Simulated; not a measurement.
## KI, response to strain

Consider KI in the rock salt structure (space group Fm-3m, No. 225; a = 7.182 Å). Axes: x, y, z lie along the cube axes.

Strains are applied to the cell and any free atomic positions relax; under biaxial strain the out-of-plane vector relaxes too.

Method: PBE, spin-orbit coupling left out.

Notes on the quantities. pressure: mean of the normal stresses, compression positive; energy relative to the base: free energy F.

| change | pressure | energy relative to the base | out-of-plane strain | electron mass |
|---|---|---|---|---|
| base | 0.00 GPa | 0 meV/atom | – | 0.34 mₑ (at Γ) |
| biaxial strain −2.50 %, plane normal [111], relaxed out of plane | 0.27 GPa | +2.9 meV/atom | +2.54 % | 0.32 mₑ out of plane, 0.34 mₑ in plane (at Γ) |
| biaxial strain −1.25 %, plane normal [111], relaxed out of plane | 0.13 GPa | +0.7 meV/atom | +1.28 % | 0.34 mₑ (at Γ) |
| biaxial strain −0.83 %, plane normal [111], relaxed out of plane | 0.09 GPa | +0.3 meV/atom | +0.85 % | 0.34 mₑ (at Γ) |
| biaxial strain −0.42 %, plane normal [111], relaxed out of plane | 0.04 GPa | +0.1 meV/atom | +0.43 % | 0.34 mₑ (at Γ) |
| biaxial strain +0.42 %, plane normal [111], relaxed out of plane | -0.04 GPa | +0.1 meV/atom | -0.44 % | 0.34 mₑ (at Γ) |
| biaxial strain +1.25 %, plane normal [111], relaxed out of plane | -0.12 GPa | +0.7 meV/atom | -1.31 % | 0.34 mₑ (at Γ) |
| biaxial strain +1.67 %, plane normal [111], relaxed out of plane | -0.16 GPa | +1.2 meV/atom | -1.76 % | 0.34 mₑ (at Γ) |
| biaxial strain +2.08 %, plane normal [111], relaxed out of plane | -0.20 GPa | +1.8 meV/atom | -2.20 % | 0.34 mₑ (at Γ) |
| biaxial strain +2.50 %, plane normal [111], relaxed out of plane | -0.24 GPa | +2.6 meV/atom | -2.65 % | 0.34 mₑ (at Γ) |

With I present, leaving out spin-orbit coupling can change the band edges. The levels and masses belong to the bands next to the band gap. Masses are band curvatures over ±0.01 Å⁻¹ around the edge. Whether these cells are dynamically stable was not tested.
